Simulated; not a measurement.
Base system: V in the diamond structure (space group Fd-3m, No. 227; ferromagnetic; a hypothetical phase, not in the database extracts checked; relaxed with 0.1 eV smearing).

```
V
1.0
    0.00000     2.67726     2.67726
    2.67726     0.00000     2.67726
    2.67726     2.67726     0.00000
V
2
Direct
  0.75000   0.75000   0.75000
  0.50000   0.50000   0.50000
```

Cartesian axes are those of the cell as printed.

Level of theory: PBEsol, PAW, 420 eV (no SOC).

For the base:

- Pressure: 0.0 GPa
- Shortest interatomic distance: 2.319 Å

Modification: the symmetric strain tensor [0.0019 -0.0095 -0.0003; -0.0095 0.0030 0.0011; -0.0003 0.0011 -0.0279], atoms relaxed at fixed cell.

What does the calculation give for the pressure and shortest interatomic distance after the change?

The pressure (mean of the normal stresses, compression positive) goes from zero to -7.6 GPa; the shortest interatomic distance drops by 0.543 Å (2.319 Å → 1.776 Å).

Only a ferromagnetic start was run for this hypothetical phase; other magnetic orders were not ruled out. These changes are not an elastic response to the small strain. Once the strain breaks the symmetry, the two atoms of the cell slide together into a close V–V pair, the ferromagnetic moments vanish, and the energy falls below the base's. The diamond structure is thus held only by its symmetry and is not a stable minimum at this level.
